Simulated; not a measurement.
## (Ta,W)N alloys, rock salt start, 16-atom cells

Cells and atoms relaxed. Order is of the mixed sites (0 random, negative unlike neighbours favoured); cells of high symmetry are ordered arrangements. Enthalpies are against end members in the rock salt type, which symmetry held cubic. Cells (1), (2) and (5) distorted far from the cubic shape as they relaxed, and their strongly negative enthalpies come mostly from that distortion, not from a preference of Ta and W to mix. TaN and WN need not be stable in the rock salt type, so that mixing against the stable forms can cost more.

The numbers are results of PBE (plane waves to 420 eV, PAW), not measurements. No spin–orbit coupling; the runs are not spin-polarised; with elements this heavy it can move edges by tenths of an eV.

```json
[
 {"site fractions": "(1) Ta 0.250, W 0.750", "space group": "Cmmm", "order in the first shell": "-0.11", "volume (Å³/atom)": "10.40", "mixing enthalpy (meV a site of the first mixed sublattice)": "-139"},
 {"site fractions": "(2) Ta 0.500, W 0.500", "space group": "Imma", "order in the first shell": "-0.17", "volume (Å³/atom)": "10.54", "mixing enthalpy (meV a site of the first mixed sublattice)": "-79"},
 {"site fractions": "(3) Ta 0.500, W 0.500", "space group": "Fd-3m", "order in the first shell": "0.00", "volume (Å³/atom)": "10.54", "mixing enthalpy (meV a site of the first mixed sublattice)": "8"},
 {"site fractions": "(4) Ta 0.500, W 0.500", "space group": "P4/mmm", "order in the first shell": "-0.33", "volume (Å³/atom)": "10.54", "mixing enthalpy (meV a site of the first mixed sublattice)": "-25"},
 {"site fractions": "(5) Ta 0.500, W 0.500", "space group": "Imma", "order in the first shell": "-0.17", "volume (Å³/atom)": "10.54", "mixing enthalpy (meV a site of the first mixed sublattice)": "-79"},
 {"site fractions": "(6) Ta 0.625, W 0.375", "space group": "R-3m", "order in the first shell": "-0.07", "volume (Å³/atom)": "…", "mixing enthalpy (meV a site of the first mixed sublattice)": "-11"},
 {"site fractions": "(7) Ta 0.875, W 0.125", "space group": "Fm-3m", "order in the first shell": "-0.14", "volume (Å³/atom)": "10.71", "mixing enthalpy (meV a site of the first mixed sublattice)": "-4"}
]
```

### Question
Some entries are withheld; supply them.

### Answer

- (6) Ta 0.625, W 0.375, volume (Å³/atom): 10.59
